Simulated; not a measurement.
Pressure series in SnS

Start from SnS in the GeS type structure (space group Pnma, No. 62; a = 11.155 Å, b = 4.000 Å, c = 4.261 Å).

Cell and atoms are relaxed at each pressure.

Calculations: DFT with PBE-D3(BJ), PAW potentials and a 420 eV plane-wave cutoff, no spin-orbit coupling.

Notes on the quantities. enthalpy: H = E + PV relative to the base's energy.

| case | density | band gap | shortest interatomic distance | enthalpy |
|---|---|---|---|---|
| base | 5.27 g/cm³ | 0.70 eV | 2.642 Å | – |
| pressure −2 GPa | 4.34 g/cm³ | 1.39 eV | 2.658 Å | -0.31 eV/atom |
| pressure −1 GPa | 5.10 g/cm³ | 0.81 eV | 2.650 Å | -0.15 eV/atom |
| pressure 2.1 GPa | 5.53 g/cm³ | 0.45 eV | 2.624 Å | +0.30 eV/atom |
| pressure 4.5 GPa | 5.78 g/cm³ | 0.13 eV | 2.604 Å | +0.63 eV/atom |
| pressure 9 GPa | 6.16 g/cm³ | zero | 2.571 Å | +1.22 eV/atom |
| pressure 15 GPa | 6.55 g/cm³ | zero | 2.545 Å | +1.96 eV/atom |
| pressure 22.5 GPa | 6.93 g/cm³ | zero | 2.516 Å | +2.83 eV/atom |
| pressure 30 GPa | 7.27 g/cm³ | zero | 2.489 Å | +3.65 eV/atom |

The mesh was chosen for an insulator and is coarse for the gapless case. Load acts through the strain it causes; cell and atoms are relaxed under it. Whether these cells are dynamically stable was not tested. No other phases were tried under pressure. All final runs are without spin polarisation. Along this pressure series the structure jumps between pressure 9 GPa and pressure 15 GPa; cells beyond that are another form of it. The D3 term's C6 switches between coordination references near this geometry, which can add small steps to energies. The zero or small gap of SnS under pressure 4.5 GPa, SnS under pressure 9 GPa, SnS under pressure 15 GPa and SnS under pressure 22.5 GPa can change with the level of theory.
